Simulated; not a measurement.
The reference is BAs in the zinc blende structure (space group F-43m, No. 216; a = 4.8093 Å). Axes: x, y, z lie along the cube axes.

Calculations: PBE, PAW, 420 eV (no spin-orbit coupling).

Before the change:

```
Item                                 Value
---------------------  -------------------
Band gap                           1.21 eV
Valence-band top at Γ  0.00, 0.00, 0.00 eV
```

It is then changed as follows: a free-standing slab of 7 layers (14 atoms, 2 a layer) is cut normal to [110], with 15 Å of vacuum and the in-plane cell held at bulk.

### Question
What does the calculation give for the gap character after the change?

### Answer
The gap character comes out as indirect, Γ → X.

### Question
Predict the new band gap.

### Answer
The band gap shrinks by 1.01 eV, from 1.21 eV to 0.20 eV.

### Question
What happens to the excess energy per area of both faces?

### Answer
The excess energy per area of both faces (slab less bulk energy over the cell's area: twice a surface energy) amounts to 2.93 J/m².

### Question
What happens to the valence-band top at Γ?

### Answer
The valence-band top at Γ (three highest levels, from the VBM) changes from 0.00, 0.00, 0.00 eV to 0.00, -0.13, -0.31 eV.

### Question
How does this affect the change of the spacing d23 from its bulk value of 1.700 Å?

### Answer
The change of the spacing d23 from its bulk value of 1.700 Å amounts to +0.6 %.

The excess energy carries the mismatch between the slab's and the bulk's meshes. Whether these cells are dynamically stable was not tested. A zero or small gap of BAs can be the functional's error rather than a property of the material. k-point labels follow each cell's own Brillouin zone.
